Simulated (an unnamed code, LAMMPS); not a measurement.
## Si well of 13 atomic layers along [001] in random Si0.5Ge0.5, interfaces graded over 8 layers

Cell 16.85 × 16.85 × 55.23 Å, Si491Ge229, 720 atoms. Prepared with LAMMPS with Tersoff's 1989 multicomponent potential (SiCGe.tersoff): minimisation of the atomic positions in a fixed cell, which this potential finds stretched (pressure -3.7 GPa).

From that structure, the atoms were relaxed for 2 steps in the same fixed cell with PBE, support functions at accuracy medium on the grid of 370 eV (unnamed code). Basis: localised support functions (accuracy medium) on a full density matrix. k-points: zone centre alone; occupations: Fermi-Dirac, 0.010 eV; spin polarisation not allowed. Spin-orbit coupling is left out.

**Question.** What do these first DFT steps change in the classical structure at fixed cell?

**Answer.** The energy falls by 0.4 meV an atom over 2 steps; atoms move by 0.013 Å root mean square, 0.03 Å at most. Forces above 0.03 eV/Å remain on some atoms, so this isn't yet the full DFT relaxation.
```tsv
quantity	classical minimum	after DFT steps
4-fold atoms (%)	100.0	100.0
spread of bond angles (°)	1.2	1.4
```
